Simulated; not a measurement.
A computed series for GaAs: response to strain

Start from GaAs in the zinc blende structure (space group F-43m, No. 216; a = 5.659 Å). Axes: x, y, z lie along the cube axes.

Strains are applied to the cell and any free atomic positions relax; under biaxial strain the out-of-plane vector relaxes too.

Level of theory: Kohn–Sham DFT with the PBEsol functional, run with PAW and 420 eV plane waves, no spin-orbit coupling.

Notes on the quantities. energy relative to the base: free energy F.

| biaxial strain, plane normal [111], relaxed out of plane (%) | energy relative to the base (meV/atom) |
|---|---|
| -2.5 | 15.0 |
| -2.08 | 10.3 |
| -1.67 | ? |
| -1.25 | 3.7 |
| -0.83 | 1.6 |
| -0.42 | 0.4 |
| 0 | 0.0 |

Task: Fit ΔE = Aε² + Bε³ (ε in %) to the rows shown and predict the withheld row.

Result: Least squares on the printed values gives A = 2.31 and B = -0.036 meV/atom (largest residual 0.0 meV/atom); this predicts 6.6 meV/atom, and the run gives 6.6 meV/atom, in agreement.

No phonon test of stability was made.
